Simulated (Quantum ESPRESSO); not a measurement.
**Several settings converged on VS (P6_3/mmc, 4 atoms in the cell)**

```
CELL_PARAMETERS angstrom
      3.16029     0.00000     0.00000
     -1.58014     2.73689     0.00000
      0.00000     0.00000     6.10875
ATOMIC_POSITIONS crystal
  V  0.00000 0.00000 0.00000
  V  0.00000 0.00000 0.50000
  S  0.66667 0.33333 0.25000
  S  0.33333 0.66667 0.75000
```

Base method: LDA (PZ), GBRV 1.5 ultrasoft (LDA) pseudopotentials (plane waves; Quantum ESPRESSO).

Base settings: ecutwfc = 50 Ry; ecutrho = 400 Ry; occupations = smearing; smearing = fd; degauss = 0.0073499 Ry; potentials = {V: v_lda_v1.4.uspp.F.UPF, S: s_lda_v1.4.uspp.F.UPF}; K_POINTS = automatic 6 6 3 0 0 0; conv_thr = 1e-10 Ry.

Core times come from one kind of shared machine, to one figure; runs under 30 s give none.

**Zone-centre phonons against the cutoff**

In this ladder: ph.x.tr2_ph = 1e-14; ph.x.fildyn = dyn.G; dynmat.x.fildyn = dyn.G; dynmat.x.asr = crystal. Moved along: ecutrho.

The mesh stays at the base's, so the ladder's end is converged at best in this setting alone.

Frequencies are those of the unrelaxed cell, without the LO-TO term of polar crystals.

Only quantities that move along the ladder and can be compared are tabulated.

```tsv
ecutwfc	highest zone-centre frequency (cm⁻¹)	lowest optical frequency (cm⁻¹)
25 Ry	388.0	178.1
35 Ry	381.0	184.4
50 Ry	381.2	179.8
75 Ry	381.2	180.1
```

Coarsest ecutwfc that holds the highest zone-centre frequency within 1 cm⁻¹ of the last step, with all finer ones: 35 Ry; the step before is off by 6.8 cm⁻¹.

Coarsest ecutwfc that holds the lowest optical frequency within 1 cm⁻¹ of the last step, with all finer ones: 50 Ry; the step before is off by 4.4 cm⁻¹.

**Zone-centre phonons against the mesh**

In this ladder: ph.x.tr2_ph = 1e-14; ph.x.fildyn = dyn.G; dynmat.x.fildyn = dyn.G; dynmat.x.asr = crystal.

Frequencies are those of the unrelaxed cell, without the LO-TO term of polar crystals.

Only quantities that move along the ladder and can be compared are tabulated.

| K_POINTS | highest zone-centre frequency (cm⁻¹) | lowest optical frequency (cm⁻¹) | core time / last (rough) |
|---|---|---|---|
| automatic 3 3 2 0 0 0 | 406.4 | 203.2 | 0.3 |
| automatic 5 5 3 0 0 0 | 389.6 | 174.9 | 0.4 |
| automatic 8 8 4 0 0 0 | 382.2 | 189.1 | 0.8 |
| automatic 9 9 4 0 0 0 | 383.1 | 186.7 | 1 |

Coarsest K_POINTS that holds the highest zone-centre frequency within 10 cm⁻¹ of the last step, with all finer ones: automatic 5 5 3 0 0 0, at about 0.4 of the last step's time; the step before is off by 23 cm⁻¹.

Coarsest K_POINTS that holds the lowest optical frequency within 5 cm⁻¹ of the last step, with all finer ones: automatic 8 8 4 0 0 0; the step before is off by 12 cm⁻¹.

On the base run: the starting cell comes from a database of computed structures (which also holds hypothetical and non-ambient phases and stackings), without a prior relaxation at this level. Its lattice was rescaled by up to half a per cent. Spin polarisation is off, so a magnetic state, if there is one, cannot be reached. In the base run, with a pressure of about -10 GPa the cell is away from its equilibrium volume at this level. Without a gap this mesh is coarse (it stands for a supercell whose shortest vector is 18 Å).
